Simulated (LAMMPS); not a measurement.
Symmetric tilt boundaries about [111] in Al (fcc) at 0 K, each the lowest of many starting structures.

All values are model results, not measurements: classical force field (static), pair style eam/fs, file Al_mm.eam.fs; code LAMMPS.

```csv
rotation (°),energy,Σ,excess volume,plane
21.8,0.512 J/m²,21,0.40 Å,(21-3)
27.8,0.536 J/m²,13,0.41 Å,(52-7)
32.2,0.524 J/m²,39,0.41 Å,(5-72)
38.2,0.526 J/m²,7,0.39 Å,(41-5)
42.1,0.532 J/m²,93,0.40 Å,(7 -11 4)
50.6,0.539 J/m²,37,0.41 Å,(10 1 -11)
```
